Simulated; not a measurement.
## TiO: pressure series

The parent structure is TiO in the NiAs type structure (space group P6_3/mmc, No. 194).

```xyz
4
Lattice="2.7635 0.0000 0.0000 -1.3817 2.3933 0.0000 0.0000 0.0000 5.7567" Properties=species:S:1:pos:R:3 pbc="T T T"
Ti     0.0000     0.0000     0.0000
Ti     0.0000     0.0000     2.8784
O      0.0000     1.5955     1.4392
O      1.3817     0.7978     4.3175
```

Cell and atoms are relaxed at each pressure.

The values are results of r2SCAN, PAW, 500 eV (no SOC), not measurements.

Notes on the quantities. enthalpy: H = E + PV relative to the base's energy.

| change | enthalpy | shortest interatomic distance |
|---|---|---|
| base | – | 4.060 bohr |
| P = −2 GPa | -0.12 eV/atom | 4.071 bohr |
| P = −1 GPa | -0.06 eV/atom | 4.066 bohr |
| P = 1.8 GPa | +0.11 eV/atom | 4.051 bohr |
| P = 4.2 GPa | +0.25 eV/atom | 4.039 bohr |
| P = 9 GPa | +0.53 eV/atom | 4.016 bohr |
| P = 18 GPa | +1.03 eV/atom | 3.978 bohr |
| P = 30 GPa | +1.69 eV/atom | 3.933 bohr |
| P = 45 GPa | +2.48 eV/atom | 3.886 bohr |
| P = 60 GPa | +3.24 eV/atom | 3.845 bohr |

Each relaxation kept the symmetry of its starting cell; stability was not tested. The cell may lie outside the range where this phase exists. No Hubbard U is applied, and the spin state is the run's own (TiO without spin polarisation); such oxides and halides can in reality be antiferromagnetic insulators. TiO in this structure type is a model phase that may not exist.
